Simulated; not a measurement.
# Response to strain in KNbO3

The parent structure is KNbO₃ in the cubic perovskite structure (space group Pm-3m, No. 221).

```xyz
5
Lattice="4.0266 0.0000 0.0000 0.0000 4.0266 0.0000 0.0000 0.0000 4.0266" Properties=species:S:1:pos:R:3 pbc="T T T"
K      0.0000     0.0000     0.0000
Nb     2.0133     2.0133     2.0133
O      0.0000     2.0133     2.0133
O      2.0133     2.0133     0.0000
O      2.0133     0.0000     2.0133
```

Cartesian axes are those of the cell as printed.

Strains are applied to the cell, and symmetry keeps every atom at an inversion centre, so the gap shifts leave out the polar displacements that strain can induce or enlarge. Under biaxial strain the out-of-plane vector relaxes.

Levels (PAW, earlier PAW set): PBE (420 eV, scalar-relativistic without spin-orbit coupling); r2SCAN (500 eV, no spin-orbit coupling).

The base cell above is that of PBE; each level relaxes its own structures.

```json
[
 {"case": "biaxial strain −0.99 %, plane normal [001], relaxed out of plane", "shift of the gap caused by the change, PBE": "+0.02 eV", "shift of the gap caused by the change, r2SCAN": "+0.03 eV"},
 {"case": "biaxial strain +0.66 %, plane normal [001], relaxed out of plane", "shift of the gap caused by the change, PBE": "-0.04 eV", "shift of the gap caused by the change, r2SCAN": "-0.04 eV"},
 {"case": "biaxial strain +1.98 %, plane normal [001], relaxed out of plane", "shift of the gap caused by the change, PBE": "-0.11 eV", "shift of the gap caused by the change, r2SCAN": "-0.12 eV"},
 {"case": "biaxial strain +1.19 %, plane normal [110], relaxed out of plane", "shift of the gap caused by the change, PBE": "-0.07 eV", "shift of the gap caused by the change, r2SCAN": "-0.08 eV"},
 {"case": "isotropic strain −1.17 %", "shift of the gap caused by the change, PBE": "+0.07 eV", "shift of the gap caused by the change, r2SCAN": "+0.08 eV"},
 {"case": "isotropic strain +1.50 %", "shift of the gap caused by the change, PBE": "-0.09 eV", "shift of the gap caused by the change, r2SCAN": "-0.11 eV"},
 {"case": "isotropic strain +5.32 %", "shift of the gap caused by the change, PBE": "-0.32 eV", "shift of the gap caused by the change, r2SCAN": "-0.38 eV"},
 {"case": "strain tensor (xx, yy, zz, yz, xz, xy) = (+2.86, +1.15, −1.99, +1.13, −0.43, +0.83) %", "shift of the gap caused by the change, PBE": "-0.13 eV", "shift of the gap caused by the change, r2SCAN": "-0.15 eV"}
]
```

The two levels differ by at most about 0.06 eV. They put the cases in the same order.

Stability against distortions was not tested. Many cubic perovskites are stable only at high temperature; tilts and polar distortions were not tested. This is not the structure that KNbO3 has at room temperature and ambient pressure.
